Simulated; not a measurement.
Polymorphs of HfO2, PBEsol, rigid bands run with an electronic-structure code; geometry: cell and atoms relaxed with PBEsol.
- P2_1/c, primitive cell of 12: a = 5.096 Å, b = 5.177 Å, c = 5.271 Å, α = γ = 90.00°, β = 99.62°
- P4_2/nmc, primitive cell of 6: a = 3.567 Å, b = 3.567 Å, c = 5.166 Å, α = 90.00°, β = 90.00°, γ = 90.00°
- P4_2/mnm, primitive cell of 6: a = 4.8301 Å, b = 4.8301 Å, c = 3.2097 Å, α = 90.00°, β = 90.00°, γ = 90.00°

| Space group | volume per atom (Å³) | band gap | electron conductivity mass | hole conductivity mass | Seebeck coefficient, n-type 1e19 cm⁻³ |
|---|---|---|---|---|---|
| P2_1/c | 11.4 | 3.97 eV | 1.41 mₑ | 2.5 mₑ | -354 μV/K |
| P4_2/nmc | 11.0 | … | 0.89 mₑ | 1.83 mₑ | … |
| P4_2/mnm | 12.5 | 3.89 eV | 0.82 mₑ | … | -272 μV/K |

Problem. Fill in the missing entries.

Solution. 
- P4_2/nmc, band gap: 4.57 eV
- P4_2/nmc, Seebeck coefficient, n-type 1e19 cm⁻³: -316 μV/K
- P4_2/mnm, hole conductivity mass: 2.1 mₑ

Masses are for dilute carriers at 300 K, harmonic means over directions unless an axis is named. Seebeck coefficients are for the stated density at 300 K, with one relaxation time for all states and whether or not that doping can be reached. Spin-orbit coupling is left out.

HfO2 (P4_2/nmc) is not the form stable at room temperature and pressure; it is a metastable, high-pressure, high- or low-temperature or hypothetical form. HfO2 (P4_2/mnm) is not the form stable at room temperature and pressure; it is a metastable, high-pressure, high- or low-temperature or hypothetical form.
